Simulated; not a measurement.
Energy of TiTe2 (space group No. 141) less that of TiTe2 (space group No. 164), by level of theory

The No. 141 cell is a hypothetical anatase-type structure; No. 164 is the layered 1T phase. No measured value is used here.

```csv
level (code),value (meV/atom)
PBE,207
PBEsol,206
PBE-D3(BJ),213
```

Each level is taken at its own relaxed cell. The program's density-functional and Hartree–Fock values are scalar-relativistic unless marked +SOC, with PAW data made under PBE.

The program is a code for electronic structure.
